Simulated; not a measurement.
## Response to strain in hypothetical CsCl type InP

Start from InP in the CsCl type structure (space group Pm-3m, No. 221; a = 3.449 Å; a hypothetical phase, not in the database extracts checked; relaxed with 0.1 eV smearing). Axes: x, y, z lie along the cube axes.

Strains are applied to the cell and any free atomic positions relax; under biaxial strain the out-of-plane vector relaxes too; under uniaxial strain the other cell strains are held at zero; under stress the whole cell relaxes. Under 2 GPa compression the cell distorts strongly, to a = 3.676 Å and c = 3.033 Å, so that row is not a small elastic response.

The values are results of plane-wave PAW DFT at the PBE level (unnamed code 420 eV), spin-orbit coupling left out, not measurements.

Notes on the quantities. energy relative to the base: free energy F.

```tsv
case	shortest interatomic distance	space group	energy relative to the base
base	298.7 pm	Pm-3m (No. 221)	0 meV/atom
biaxial strain +1.61 %, plane normal [001], relaxed out of plane	298.9 pm	P4/mmm (No. 123)	+0.2 meV/atom
biaxial strain +1.64 %, plane normal [111], relaxed out of plane	292.2 pm	R-3m (No. 166)	+1.7 meV/atom
uniaxial strain ε_yy = +2.37 %	…	P4/mmm (No. 123)	…
uniaxial strain ε_zz = −2.58 %	296.2 pm	P4/mmm (No. 123)	+3.1 meV/atom
uniaxial stress, 2 GPa compression along z	300.9 pm	P4/mmm (No. 123)	+1.5 meV/atom
uniaxial stress, 0.5 GPa tension along z	299.1 pm	P4/mmm (No. 123)	+0.7 meV/atom
```

Question: Complete the table.

Answer: 
- uniaxial strain ε_yy = +2.37 %, shortest interatomic distance: 301.1 pm
- uniaxial strain ε_yy = +2.37 %, energy relative to the base: +2.3 meV/atom

Beyond what the load breaks, stability against distortions was not tested. All final runs are without spin polarisation.
